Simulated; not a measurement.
Functionals compared on CO on the 1x1 (111) surface of rock-salt TiN (cut with top plane N), one in a 2x2 cell, started at the site 'hollow N-N-N-Ti-Ti-Ti over N at depth 2.3 Å', in the program (plane waves, PAW). The structure was relaxed with PBE; the other rows are single points on it, each with its references at the same level. Cutoff 420 eV (500 eV for r2SCAN).

Host crystal: rock-salt TiN, a metal or without a clear band gap (PBE).

Slab: Ti12N16 (30 atoms with the CO), N-terminated on both faces and so N-rich, with the Ti d band formally empty; 6.9 Å thick at the start under the adsorbate (thin: gaps and levels are the slab's own); k 5x5x1, smearing 0.1 eV, dipole-corrected; 12 atoms held, the rest relaxed; held to the start's symmetry, so lower structures may exist; no spin, no spin-orbit, no U, no dispersion correction. At the end no host atom lies within bonding distance. In PBE it is, or lies within 0.03 eV of, the lowest of the starts that converged. These notes are the PBE run's. Adsorption energies are against CO(g). A negative adsorption energy means that the adsorbate is more stable on the surface than in its reference.

```csv
functional,adsorption energy (eV),gap of the slab on its k-mesh (eV),highest filled level below the top vacuum level (eV),rough cost of the single point
PBE,-0.01,1.08,7.43,–
RPBE,0.00,?,?,about 100 core-seconds (a rough figure)
r2SCAN,-0.01,1.34,7.90,about 3 core-minutes (a rough figure)
```

Q: Some entries are withheld; supply them.

A: 
- RPBE, gap of the slab on its k-mesh (eV): 1.11
- RPBE, highest filled level below the top vacuum level (eV): 7.31

The program is a quantum-chemistry and plane-wave code.
